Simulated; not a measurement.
A structure of rock-salt TiN (1 1 1) on wurtzite AlN (0 0 1) (film strained to the substrate, started from cuts of the bulks and a machine-learned relaxation; slabs Al6N6 and N4Ti4, which can lie off the formulas) off equilibrium:

```
CELL_PARAMETERS angstrom
      3.13025     0.00000    -0.09615
      1.56513     2.71088     0.00761
      0.63068     1.66708    25.04712
ATOMIC_POSITIONS crystal
  Al 0.19672 0.23134 0.06004
  Al 0.55719 0.50999 0.16093
  N  0.21377 0.19536 0.13582
  N  0.52071 0.58157 0.03577
  Al 0.26052 0.10913 0.26096
  Al 0.63976 0.36176 0.36086
  N  0.29532 0.04825 0.33663
  N  0.58347 0.46147 0.23629
  Al 0.35571 0.93867 0.46083
  Al 0.73736 0.17815 0.56113
  N  0.39298 0.86532 0.53693
  N  0.67828 0.29187 0.43691
  N  0.76401 0.10403 0.63658
  N  0.13453 0.36085 0.72603
  N  0.50597 0.61964 0.81900
  N  0.87737 0.88343 0.91386
  Ti 0.44560 0.73945 0.67411
  Ti 0.81977 0.99058 0.76981
  Ti 0.19096 0.25209 0.86250
  Ti 0.55319 0.53313 0.95163
```

Computed with PBE (plane waves to 420 eV, PAW). Scalar-relativistic, without spin–orbit coupling; the runs are not spin-polarised. Its k-point mesh 11×11×1, Fermi–Dirac width 0.05 eV.

Task: What forces act on the atoms (eV/Å, in the order given), and what is the pressure?

Result: 
| atom | Fx | Fy | Fz |
|---|---|---|---|
| Al1 | -0.010 | -0.038 | -0.370 |
| Al2 | -0.001 | -0.016 | -0.569 |
| N3 | 0.015 | -0.058 | 0.418 |
| N4 | 0.008 | -0.080 | -0.549 |
| Al5 | 0.003 | -0.039 | -0.271 |
| Al6 | -0.001 | -0.038 | 0.009 |
| N7 | -0.002 | -0.024 | 0.111 |
| N8 | 0.018 | -0.044 | 0.368 |
| Al9 | -0.011 | -0.028 | 0.127 |
| Al10 | -0.028 | 0.016 | -0.115 |
| N11 | -0.018 | 0.020 | -0.027 |
| N12 | -0.012 | 0.005 | -0.115 |
| N13 | -0.014 | 0.025 | -0.203 |
| N14 | -0.025 | 0.019 | -0.899 |
| N15 | -0.013 | 0.081 | -0.726 |
| N16 | -0.014 | 0.109 | 0.123 |
| Ti17 | 0.014 | -0.015 | 0.053 |
| Ti18 | 0.065 | 0.032 | 1.223 |
| Ti19 | 0.025 | -0.001 | 0.334 |
| Ti20 | 0.000 | 0.074 | 1.080 |

Pressure: -2.50 GPa.
